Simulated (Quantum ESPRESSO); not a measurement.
Density of states of ZnPd₂ (P4/mmm, 6 atoms in the cell).

```xyz
6
Lattice="2.8901 0.0000 0.0000 0.0000 2.8901 0.0000 0.0000 0.0000 10.2918" Properties=species:S:1:pos:R:3 pbc="T T T"
Zn     1.4450     1.4450     3.4619
Zn     1.4450     1.4450     6.8300
Pd     0.0000     0.0000     8.3897
Pd     0.0000     0.0000     1.9021
Pd     0.0000     0.0000     5.1459
Pd     1.4450     1.4450     0.0000
```

Method: LDA (PZ), GBRV 1.5 ultrasoft (LDA) pseudopotentials (plane waves; Quantum ESPRESSO 7.5).

SCF settings: ecutwfc = 50 Ry; ecutrho = 400 Ry; occupations = smearing; smearing = gaussian; degauss = 0.0036749 Ry; potentials = {Zn: zn_lda_v1.uspp.F.UPF, Pd: pd_lda_v1.4.uspp.F.UPF}; K_POINTS = automatic 8 8 2 1 1 1; conv_thr = 1e-10 Ry. Keys of the DOS step: nscf.calculation = nscf; nscf.verbosity = high; nscf.nbnd = 61; nscf.startingwfc = random; nscf.diago_thr_init = 1e-06; nscf.diagonalization = cg; nscf.K_POINTS = automatic 14 14 4 0 0 0; dos.x.fildos = dos.dat; dos.x.Emin = -15 eV; dos.x.Emax = 30 eV; dos.x.DeltaE = 0.05 eV; dos.x.ngauss = 0; dos.x.degauss = 0.00147 Ry.

The starting cell comes from a database of computed structures (which also holds hypothetical and non-ambient phases and stackings), without a prior relaxation at this level. Spin polarisation is off.

Total DOS (both spins), as means of the tabulated values in each energy bin; the zero is the program's Fermi level or highest filled level, and the curve is cut to this window:

(E (eV), states/eV/cell): (-7.75, 1.16); (-7.25, 17.6); (-6.75, 18.1); (-6.25, 2.20); (-5.75, 1.86); (-5.25, 3.02); (-4.75, 3.33); (-4.25, 6.52); (-3.75, 8.52); (-3.25, 9.03); (-2.75, 10.1); (-2.25, 10.5); (-1.75, 12.0); (-1.25, 9.40); (-0.75, 4.75); (-0.25, 8.00); (0.25, 2.15); (0.75, 0.87); (1.25, 1.72); (1.75, 1.34); (2.25, 1.21); (2.75, 1.20)

The curve falls steeply around zero, and the broadening is narrow for this k-mesh, so the density of states exactly at the Fermi level can't be read reliably from this run.
